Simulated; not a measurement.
## BaAlSiH, pressure series

Base system: BaAlSiH (space group P3m1, No. 156; a = 4.2912 Å, c = 5.1095 Å; a cell from a computed database, its experimental status unchecked).

Cell and atoms are relaxed at each pressure.

The values are results of PBE-D3(BJ) (plane waves to 420 eV, PAW, no spin-orbit coupling), earlier PAW set, not measurements.

| pressure (GPa) | volume per atom (Å³/atom) |
|---|---|
| -2 | 21.279 |
| -1 | 20.800 |
| 0 | 20.371 |
| 4.5 | 18.826 |
| 9 | ? |
| 15 | 16.400 |

Problem. Fit the third-order Birch–Murnaghan form P(V) = (3B₀/2)[(V₀/V)^(7/3) − (V₀/V)^(5/3)]·[1 + (3/4)(B₀′ − 4)((V₀/V)^(2/3) − 1)] (squares taken in P) to the rows shown and predict the withheld row.

Solution. Least squares on the printed values gives V₀ = 20.381 Å³/atom, B₀ = 50.1 GPa, B₀′ = 3.1; this predicts 17.636 Å³/atom, and the run gives 17.660 Å³/atom, 0.024 higher.

Load acts through the strain it causes; cell and atoms are relaxed under it. No phonon test of stability was made. Competing high-pressure phases were not computed.

The program is a first-principles code.
